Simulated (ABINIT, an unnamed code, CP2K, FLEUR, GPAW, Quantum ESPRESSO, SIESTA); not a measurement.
Code comparison for a (001) slab of BP (cut from a parent of space group no. 216; 8 atoms in the cell)

Self-consistent single point.

```xyz
8
Lattice="3.2103 0.0000 0.0000 -3.2103 3.2103 0.0000 0.0000 0.0000 19.9450" Properties=species:S:1:pos:R:3 pbc="T T T"
B     -0.0615    -0.1076     9.4507
B     -1.5058     1.5726     6.9607
B      0.0545    -0.0516    13.8201
B     -1.6546     1.7055    11.7056
P      0.0751     1.5387     8.3508
P      1.6368     0.0764     6.0107
P     -0.0913     1.6181    12.7799
P      1.5468     0.0683    10.7015
```

All programs were asked for the same cell, k-point mesh and kind of occupations (in the unnamed code's words: kpoints.mp_grid.grid = 6 5 1; scf.occupations.method = fermi_dirac; scf.occupations.width = 0.1 eV); potentials, basis and cutoffs are each program's usual ones.

| code | model | largest force (eV/Å) | k-points | cutoff |
|---|---|---|---|---|
| FLEUR | PBE, all-electron FLAPW (FLEUR, film geometry), scalar-relativistic valence | 4.214 | 16 | Kmax 4.4 1/bohr |
| GPAW | PBE, GPAW PAW datasets PBE (gpaw-data 1.0.1) | 4.232 | 16 | 950 eV |
| ABINIT | PBE, norm-conserving pseudopotentials (PseudoDojo nc-sr-05 PBE standard) | 4.205 | 16 | 38 Ha |
| CP2K | PBE, GPW, DZVP-MOLOPT-SR-GTH basis, GTH-PBE potentials (GTH_POTENTIALS) | 4.301 | 16 | grid 400 Ry |
| Quantum ESPRESSO | PBE, PseudoDojo standard norm-conserving (PBE) pseudopotentials | 4.184 | 46 | 80 Ry |
| unnamed code | PBE, default PAW files | 4.207 | 16 | 420 eV |
| SIESTA | GGA PBE, numerical atomic orbitals DZP, PseudoDojo PBE standard norm-conserving potentials (rewritten from UPF to PSML) | 4.591 | 16 | grid 300 Ry |

Size of the force on each atom (eV/Å): Sizes of forces hide their directions.

| code | B1 | B2 | B3 | B4 | P5 | P6 | P7 | P8 |
|---|---|---|---|---|---|---|---|---|
| FLEUR | 1.571 | 4.214 | 1.384 | 1.019 | 1.685 | 3.054 | 2.666 | 2.990 |
| GPAW | 1.574 | 4.232 | 1.383 | 1.022 | 1.684 | 3.064 | 2.676 | 2.995 |
| ABINIT | 1.574 | 4.205 | 1.390 | 1.019 | 1.676 | 3.026 | 2.657 | 2.977 |
| CP2K | 1.617 | 4.301 | 1.391 | 1.043 | 1.698 | 3.108 | 2.680 | 3.046 |
| Quantum ESPRESSO | 1.576 | 4.184 | 1.392 | 1.019 | 1.686 | 2.999 | 2.650 | 2.976 |
| unnamed code | 1.569 | 4.207 | 1.389 | 1.016 | 1.674 | 3.029 | 2.666 | 2.979 |
| SIESTA | 1.639 | 4.591 | 1.377 | 1.105 | 1.795 | 3.454 | 2.708 | 3.139 |

The spread over the programs that give each value: largest force within 0.407 eV/Å.

The starting cell has typed, rounded lattice constants, without a prior relaxation at this level. The slab is cut from that crystal, and its faces are unrelaxed. Its atoms were displaced at random. On the unnamed code's run: Spin polarisation is off, though cut faces can carry moments; the slab shows no gap. The two faces of this cut differ, and no dipole correction was used. In the base run, forces exceed 1 eV/Å. Without a gap this mesh is coarse (it stands for a supercell whose shortest in-plane vector is 16 Å).

Q: Why do the programs differ, and what cannot be compared?

A: Differences of this kind can come from the potentials, where these differ, and from what each basis and cutoff leave unconverged. The zero of total energies and Fermi levels follows the potentials and each program's conventions, so they are not compared here. CP2K and SIESTA use small atom-centred bases, whose incompleteness enters pressures, forces and empty levels differently from a plane-wave cutoff. FLEUR treats all electrons, but the usual bases taken here (sphere radii, linearisation, local orbitals, empty states) were not tested for convergence, so the values are no reference for the others. Quantum ESPRESSO used 46 k-points, more than the full 6 × 5 × 1 mesh holds, so its sampling is not that of the others, and on so coarse a mesh this can shift its forces too. In the force vectors, CP2K (by 0.104) and SIESTA (by 0.438) lie more than 0.08 eV/Å from the median of the plane-wave programs.

The shared mesh is coarse (it stands for a supercell whose shortest vector is 16 Å), so the values are not converged in it.

The unnamed code is a quantum-chemistry and plane-wave program.

Keys are those of the unnamed code.
